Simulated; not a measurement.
```xyz
32
Lattice="-5.5860 5.5859 5.5849 5.5880 -5.5877 5.5887 5.5857 5.5875 -5.5867" Properties=species:S:1:pos:R:3 pbc="T T T"
Zn     5.5618     2.6845    -2.7932
Zn     5.6277     0.0577    -0.0454
Zn     5.6179    -2.7349     2.8489
Zn     2.6975     5.5793    -2.7922
Zn     0.0950    -0.0075    -0.0030
Zn     2.7684     2.7389    -0.0648
Zn     2.7478     0.0618     2.7387
Zn     5.6838     2.7994     2.7972
Zn     2.8179    -2.7887     5.7052
Zn     0.0256     5.5286     0.0483
Zn     0.0438     2.8353     2.7417
Zn     2.7127     5.5948     2.7896
Zn    -0.0189     0.0058     5.5871
Zn     2.7471     2.8581     5.5169
Zn    -2.7202     5.5283     2.8432
Zn    -2.8881     2.7807     5.6030
Se     1.4020    -1.4300     4.1873
S      6.9835     1.3952     1.3970
S      1.3988     4.1921    -1.3643
Se    -1.4228     1.4258     4.1594
S      1.3955     1.4286     1.3641
Se     4.1618     4.1577     1.4018
Se     4.2192     1.3945     4.1927
S     -4.1582     4.1895     4.1887
S     -1.3685     4.1901     1.4244
S      1.3652     6.9534     1.3939
S      1.3644     4.2206     4.1596
Se     4.1885    -4.1942     4.2180
Se     1.4308     1.3959     7.0133
Se     4.1921     4.1931    -4.1879
S      4.1889     1.3673    -1.3941
Se     4.1923    -1.3730     1.3683
```

The mixing enthalpy is taken against the end members in the zinc blende type, relaxed in the same cell and mesh.

The numbers are results of PBE (plane waves to 420 eV, PAW), not measurements. Spin–orbit coupling is left out; PBE gaps are too small against experiment. Its k-point mesh 3×3×3, Fermi–Dirac width 0.01 eV.

Give the composition and order of this alloy cell, and its volume, bond lengths, mixing enthalpy and gap.

A 32-atom cell of Zn(S,Se) started in the zinc blende structure, site fractions S 0.500, Se 0.500, short-range order -0.08 in the first shell of the mixed sites (0 is random, a negative value favours unlike neighbours), space group P1 at the end.
The volume per atom is 21.80 Å³ and the S–Zn bonds is 2.373 Å on average, from 2.358 to 2.389 (32). The Se–Zn bonds is 2.468 Å on average, from 2.449 to 2.489 (32) and the mixing enthalpy per site of the mixed sublattice comes out as 16 meV. The departure of the mean lattice parameter from Vegard's line comes out as under 0.15 %, inside the noise of the relaxations, the PBE gap over the mesh and listed points off it is 1.49 eV and the gap bowing from this cell (PBE) is 0.4 eV.
